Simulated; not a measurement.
Rock-salt LaN was calculated with PBE-D4 (PAW).

Run with plane-wave cutoff 500 eV, 14×14×14 k mesh, Fermi–Dirac smearing 0.05 eV, scalar-relativistic PAW data made under PBE.

Computed at the level's own relaxed cell.

### Question
Estimate the equilibrium volume per atom and lattice parameter a that the calculation returns.

### Answer

- equilibrium volume per atom = 18.25 Å³/atom
- lattice parameter a = 5.266 Å

The run finds no gap.

Spin–orbit coupling is not included.

The computed numbers hold no vibrational or temperature effects.

The result took very roughly 9 core-seconds.
